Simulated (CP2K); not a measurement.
## Relaxation of the atoms of ZrS2 (P-3m1, 3 atoms in the cell) at several settings

```yaml
crystal:
  lattice:
    - [3.64413, 0.00000, 0.00000]
    - [-1.82207, 3.15591, 0.00000]
    - [0.00000, 0.00000, 5.96375]
  atoms:
    - { symbol: Zr, position: [0.00000, 0.00000, 0.00000] }
    - { symbol: S, position: [0.66667, 0.33333, 0.76209] }
    - { symbol: S, position: [0.33333, 0.66667, 0.23791] }
```

Base: LDA (Pade form), GPW, DZVP-MOLOPT-SR-GTH basis, GTH-PADE potentials (GTH_POTENTIALS) (CP2K). Its settings: CUTOFF = 500 Ry; REL_CUTOFF = 50 Ry; KPOINTS/SCHEME = MONKHORST-PACK 5 5 3; XC_FUNCTIONAL = PADE; Zr/BASIS_SET = DZVP-MOLOPT-SR-GTH-q12; Zr/POTENTIAL = GTH-PADE-q12; S/BASIS_SET = DZVP-MOLOPT-SR-GTH-q6; S/POTENTIAL = GTH-PADE-q6; METHOD = GPW; EPS_DEFAULT = 1e-10; NGRIDS = 5; SCF_GUESS = ATOMIC; EPS_SCF = 1e-06; MAX_SCF = 100; ADDED_MOS = 5; MIXING/METHOD = BROYDEN_MIXING; MIXING/ALPHA = 0.4; MIXING/NBUFFER = 12; MIXING/BETA = 1 1/bohr. Starting volume 22.86 Å³ per atom.

Each line gives the change from the base single point and the result (MAX_FORCE and RMS_FORCE in hartree/bohr; the cell is held fixed):

- atoms moved at random; EPS_SCF: 1e-06 → 0.001; EXTRAPOLATION: default → USE_GUESS; MAX_FORCE: default → 0.00058; RMS_FORCE: default → 0.00039: pressure -2.30 GPa; largest force (vector length) 0.002 eV/Å; relaxation steps 8; free energy against the base single point 45.6 meV/atom (an artefact of the loose EPS_SCF, which stops the SCF cycle before the energy has settled, and not a higher structure).
- atoms moved at random; EPS_SCF: 1e-06 → 1e-07; EXTRAPOLATION: default → USE_GUESS; MAX_FORCE: default → 9.7e-05; RMS_FORCE: default → 6.5e-05: pressure -2.28 GPa; largest force (vector length) 0.002 eV/Å; relaxation steps 8; free energy against the base single point -0.4 meV/atom.
- EPS_SCF: 1e-06 → 1e-07; EXTRAPOLATION: default → USE_GUESS; MAX_FORCE: default → 0.00039; RMS_FORCE: default → 0.00026: pressure -2.29 GPa; relaxation steps 5; free energy against the base single point -0.4 meV/atom.

The starting cell comes from a database of computed structures (which also holds hypothetical and non-ambient phases and stackings), without a prior relaxation at this level. Its lattice was rescaled by a random factor within 2.5 % of one. Values carry the incompleteness of an atom-centred basis.
